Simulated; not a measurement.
We look at the formation energy of InP (wurtzite, P6₃mc) from the elements. Reaction: P (black phosphorus) + In (I4/mmm) → InP (wurtzite). A negative value means that the right-hand side lies lower. The value is per atom of the solid.

InP (wurtzite, P6₃mc), 4 atoms in the cell, strained: lattice held at the given values; this is a cell whose start was taken from, or built on, an entry of a structure database, and that this text hasn't matched to a measured one, k-point mesh 8×8×5 on the run's own vectors.
```xyz
4
Lattice="4.1681 0.0000 0.0000 -2.0841 3.6097 0.0000 0.0000 0.0000 6.8400" Properties=species:S:1:pos:R:3 pbc="T T T"
In     2.0841     1.2032     3.4214
In     0.0000     2.4065     0.0014
P      2.0841     1.2032     5.9836
P      0.0000     2.4065     2.5636
```

P (black phosphorus, Cmce), 4 atoms in the cell, k-point mesh 10×8×10 on the run's own vectors. Conventional cell: a = 3.3232 Å, b = 10.1915 Å, c = 4.1583 Å, α = 90.00°, β = 90.00°, γ = 90.00°.

In (I4/mmm), 1 atom in the cell, k-point mesh 24×24×24 on the run's own vectors. Conventional cell: a = 3.374 Å, b = 3.374 Å, c = 4.582 Å, α = 90.00°, β = 90.00°, γ = 90.00°.

Plane-wave PAW calculations with the program, its PAW set soft_1, cutoff 420 eV, 500 eV for r2SCAN. The structures are at rest with PBE+D3(BJ), within the held lattices; other levels are single points on them. HSE06 runs on coarser k-point meshes, mended by the PBE difference between the two meshes. Some cells are metallic or hold partly filled levels, where a hybrid on a coarse mesh is less sure. Neutral cells; Fermi-Dirac smearing of at most 0.10 eV in the solids, energies taken to zero width. The lattices are those relaxed with PBE+D3(BJ) or held as stated, so at other levels the solids can be strained, which adds to the spread. A dispersion term (D3(BJ), or D4 for r2SCAN) was computed beside these levels and is taken off wherever the name lacks it. Space groups of crystals are read within 0.01 Å. Static lattices, no vibrational contributions. The runs are scalar-relativistic, without spin-orbit coupling.

**Question.** What value does r2SCAN+D4 give?

**Answer.** -0.38 eV/atom, for P (black phosphorus) + In (I4/mmm) → InP (wurtzite).

**Question.** List the value at the remaining levels and say how far they part.

**Answer.** 
```json
[
 {"Method": "PBE", "value (eV/atom)": "-0.26", "less r2SCAN+D4": "0.12"},
 {"Method": "r2SCAN", "value (eV/atom)": "-0.40", "less r2SCAN+D4": "-0.02"},
 {"Method": "HSE06", "value (eV/atom)": "-0.35", "less r2SCAN+D4": "0.03"}
]
```

The levels shown span 0.14 eV/atom, from r2SCAN (-0.40) to PBE (-0.26).
